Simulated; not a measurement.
Base system: WS₂ in the 2H-MoS2 type structure (space group P6_3/mmc, No. 194; a = 3.154 Å, c = 12.141 Å; layered, stacked along the Cartesian z axis). Axes: x lies along a and z along c of the hexagonal cell.

Level of theory: PBE-D3(BJ), spin-orbit coupling left out, earlier PAW set.

Before the change:

- Hole mass: 0.56, 0.56, 0.89 mₑ (at Γ)
- Band gap: 0.88 eV
- Width of the top valence band: 1.88 eV

The change: the cell is stretched by 0.53 % along z with no lateral relaxation; the atoms relax in the strained cell.

Task: How does this affect the hole mass?

Result: The hole mass (principal values) goes from 0.56, 0.56, 0.89 mₑ (at Γ) to 0.58, 0.58, 0.86 mₑ (at Γ).

Task: How does this affect the stress?

Result: The stress (xx, yy, zz, yz, xz, xy; compression positive) amounts to (-0.06, -0.06, -0.33, 0.00, 0.00, 0.00) GPa.

Task: What does the calculation give for the band gap after the change?

Result: The band gap increases by 0.03 eV to 0.91 eV.

Task: How does this affect the width of the top valence band?

Result: The width of the top valence band drops by 0.02 eV (1.88 eV → 1.86 eV).

Spin-orbit coupling, missing from the scalar runs, can matter with W. Effective masses come from finite differences of ±0.01 Å⁻¹. Whether these cells are dynamically stable was not tested.
